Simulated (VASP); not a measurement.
**BN: band gap against strain**

BN (zinc blende, F-43m, 5.869 Å³/atom at rest, cube axes along x, y and z) under an engineering shear γ in the xy plane. PBEsol in VASP (plane waves, PAW), 600 eV, 14×14×14 Γ-centred mesh, Gaussian smearing 0.05 eV; ions are relaxed within the symmetry of each cell. Gaps are the smallest on the run's k-mesh, which can miss an edge that lies off it, without spin-orbit coupling; in all rows the valence edge lies at Γ and the conduction edge at about 1.7 Å⁻¹ from Γ.

Here s stands for strain and Eg for gap.

```
strain (%)  gap (eV)
----------  --------
0.00            4.28
0.50            4.27
1.00            4.25
1.50            4.22
3.00               ?
```

Q: Using a straight line, estimate the missing Eg at s = 3.00 from the other rows, showing the fit.

A: Means: s 0.75000, Eg 4.255. About the means, the sum of products is -0.050000 and the sum of squares of s is 1.2500; the slope is their ratio. Least squares gives Eg = 4.285 - 0.0400·s. Residuals (row less fit): -0.005, 0.005, 0.005, -0.005; standard error 0.007 (degrees of freedom: 2). Over these rows the gap moves by -4.0 ± 0.6 eV per unit strain. At the withheld row, Eg = 4.285 - 0.0400 × 3.0 = 4.165 eV. The calculation gives 4.13 eV, 0.035 eV below the prediction (23.3 % of the range of Eg in the table). The row lies outside the fitted rows, so this is an extrapolation. From the scatter of the fitted rows alone, a prediction at this place has a standard error of 0.016 eV, so the miss is 2.2 times that.

One order more, fitted to all 7 runs of the series, follows each within 0.01, so the miss is the next term of a smooth law. Rows are the converged runs of the series near zero and its far end; series whose fitted rows scatter by over a few per cent of the range, as at a crossing or softening among them, aren't shown in this form. Most that stay on the fit to the last digits aren't either.
